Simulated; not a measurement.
## A computed series for WSe2: carrier doping

Take WSe2 (space group P6_3/mmc, No. 194; a = 3.279 Å, c = 12.786 Å; layered, stacked along the Cartesian z axis) as the base.

Carriers are added at fixed cell with a uniform background; the Fermi–Dirac width is that of 300 K.

Levels (PAW): PBE-D3(BJ) (420 eV, spin-orbit coupling left out); r2SCAN+rVV10 (500 eV, spin-orbit coupling left out).

The base cell above is that of PBE-D3(BJ); each level relaxes its own structures.

Notes on the quantities. Fermi level from band edge: Fermi level relative to the doped band's edge (positive inside the band; to 0.05 eV).

| case | Fermi level from band edge, PBE-D3(BJ) | Fermi level from band edge, r2SCAN+rVV10 |
|---|---|---|
| electrons 2.0×10^21 cm⁻³ | +0.30 eV | +0.30 eV |
| electrons 3.0×10^21 cm⁻³ | +0.45 eV | +0.40 eV |
| electrons 1.0×10^22 cm⁻³ | +0.85 eV | ___ |
| holes 2.0×10^21 cm⁻³ | +0.45 eV | ___ |
| holes 3.0×10^21 cm⁻³ | +0.50 eV | +0.55 eV |
| holes 1.0×10^22 cm⁻³ | +0.80 eV | ___ |

Task: Complete the table.

Result: 
- electrons 1.0×10^22 cm⁻³, Fermi level from band edge, r2SCAN+rVV10: +0.75 eV
- holes 2.0×10^21 cm⁻³, Fermi level from band edge, r2SCAN+rVV10: +0.45 eV
- holes 1.0×10^22 cm⁻³, Fermi level from band edge, r2SCAN+rVV10: +0.90 eV

The two levels differ by at most about 0.10 eV. Within each carrier type they put the cases in the same order, but at 1.0×10^22 cm⁻³ PBE-D3(BJ) has the electrons slightly deeper in their band than the holes, and r2SCAN+rVV10 the holes deeper than the electrons.

Carriers are added with a uniform compensating background; total energy and stress of such cells depend on the potential's zero and are not compared; many-body gap narrowing is missing at this level. Stability against distortions was not tested.
